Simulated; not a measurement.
Surface: Si(100) 2x1 dimer surface, one row of 4 dimers, 5 layers, bottom layer H-capped and fixed, every top atom capped by H; cell 7.7 x 15.3 Å; two neighbouring H replaced by OH; about 5 Å thick over the host's atoms, 24 atoms held; the lower dihydride is canted and the layers over it are shifted sideways by a few tenths of an Å, alike in all states. The numbers are results of PBE-D3(BJ) (plane waves to 420 eV, PAW), not measurements. Sampling: 2x1x1 k points. The slab states are spin-polarised. A thicker slab, a larger cell or a denser mesh can move such energies by a tenth of an eV or more. No zero-point or entropy terms are included. Each state was relaxed from one prepared geometry.

One H2O a cell is brought to the surface left by an earlier step (the surface fragment of BCl3 exchanges a second ligand with a neighbouring O-H group), after HCl has left. The O-B-O bridge spans the trough between dimer rows; as the cell holds one row, it ties the two Si atoms of one dimer together through the periodic image, and that dimer's Si-Si bond is strongly stretched. Relaxed result near the molecule:

```
atom    x (Å)  y (Å)   z (Å)
------  -----  -----  ------
Si(3)   4.056  4.458   7.579
H(30)   8.824  4.427   9.021
H(31)   4.557  4.405   9.000
Si(32)  9.085  8.325   7.689
Si(34)  4.314  8.325   7.695
O(62)   5.468  8.351   8.912
O(64)   7.915  8.377   8.885
B(a0)   6.699  8.388   9.497
Cl(a3)  6.712  8.639  11.284
O(c0)   6.778  5.679   9.992
H(c1)   6.661  6.065  10.877
H(c2)   5.918  5.271   9.785
```

Question: What is the adsorption energy against the free H2O and the slab before, and how much of it is dispersion?

Answer: -0.26 eV (negative: bound); the D3 term gives -0.15 eV of it. Its closest contacts to the rest of the cell: H(c2)...H(31) 1.79 Å, O(c0)...H(30) 2.59 Å, H(c1)...Cl(a3) 2.61 Å.
